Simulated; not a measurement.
Polymorphs of AlP, PBEsol, rigid bands; geometry: cell and atoms relaxed with PBEsol.
- F-43m, primitive cell of 2: a = b = c = 3.8683 Å, α = β = γ = 60.00°
- P6_3mc, primitive cell of 4: a = b = 3.861 Å, c = 6.339 Å, α = β = 90.00°, γ = 120.00°

```
Space group  volume per atom (Å³)  band gap  electron conductivity mass  hole conductivity mass  Seebeck coefficient, n-type 1e19 cm⁻³
-----------  --------------------  --------  --------------------------  ----------------------  -------------------------------------
F-43m                        20.5   1.45 eV                           …                       …                              -262 μV/K
P6_3mc                       20.5   1.83 eV                     0.32 mₑ                 0.98 mₑ                              -319 μV/K
```

Q: Fill in the missing entries.

A: 
- F-43m, electron conductivity mass: 0.33 mₑ
- F-43m, hole conductivity mass: 0.60 mₑ

Masses are for dilute carriers at 300 K, harmonic means over directions unless an axis is named. Seebeck coefficients are for the stated density at 300 K, with one relaxation time for all states and whether or not that doping can be reached. Spin-orbit coupling is left out.

AlP (P6_3mc) is not the form stable at room temperature and pressure; it is a metastable, high-pressure, high- or low-temperature or hypothetical form.
